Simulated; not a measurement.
The parent structure is ZnCu2SnS4 (space group I-4, No. 82; a = 5.3737 Å, c = 10.7540 Å).

Now apply this change: cell and atoms relaxed at a pressure of 3 GPa.

Levels (PAW): PBEsol (420 eV, scalar-relativistic without spin-orbit coupling); PBEsol+SOC (420 eV, noncollinear with spin-orbit coupling).

The geometry is relaxed with PBEsol.

- PBEsol valence-band top at Γ: 0.00, -0.05, -0.05 eV
- PBEsol electron mass: 0.051 mₑ along c, 0.056 mₑ across (at Γ)
- PBEsol band gap: 0.21 eV

How does going to PBEsol+SOC change the valence-band top at Γ, electron mass and band gap?

The valence-band top at Γ (three highest Kramers pairs, from the VBM) changes from 0.00, -0.05, -0.05 eV to 0.00, -0.05, -0.06 eV; the electron mass stays 0.051 mₑ along c, 0.056 mₑ across (at Γ); the band gap hardly moves (0.21 eV against 0.20 eV).

Single points use the geometry relaxed with PBEsol. Differences between runs with and without spin-orbit coupling are approximate. Load acts through the strain it causes; cell and atoms are relaxed under it. Effective masses come from finite differences of ±0.01 Å⁻¹. Whether these cells are dynamically stable was not tested. The runs without spin-orbit coupling are not spin-polarised. A zero or small gap of ZnCu2SnS4 can be the functional's error rather than a property of the material.
